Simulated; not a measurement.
The reference is SnO in the litharge type structure (space group P4/nmm, No. 129; a = 3.770 Å, c = 4.560 Å; layered, stacked along the Cartesian z axis).

The change: the layers are restacked (one layer a cell, next layer shifted by [1/2, 0], start Cmcm; shifts [u, v] are in units of the layer's in-plane vectors (at 120° in hexagonal layers), while a₁, a₂ are such vectors taken at 60°) and relaxed.

Levels (PAW): PBEsol-D3(BJ) (420 eV, scalar-relativistic without spin-orbit coupling); r2SCAN (500 eV, no spin-orbit coupling); HSE06 (420 eV, scalar-relativistic without spin-orbit coupling); PBEsol+SOC (420 eV, spin-orbit coupling included).

One geometry, relaxed with PBEsol-D3(BJ), under each level:

```tsv
level	band gap
PBEsol-D3(BJ)	0.47 eV
r2SCAN	…
HSE06	0.97 eV
PBEsol+SOC	0.48 eV
```

Question: Give the withheld r2SCAN results.

Answer: 
- r2SCAN, band gap: 0.62 eV

Single points use the geometry relaxed with PBEsol-D3(BJ). The hybrid gap comes from the SCF mesh plus the semilocal run's edge points and a few special points and is an upper bound. Differences between runs with and without spin-orbit coupling are approximate. Stability against distortions was not tested. The runs without spin-orbit coupling are not spin-polarised. No dispersion term is included in some or all runs, though the crystal is layered or molecular.
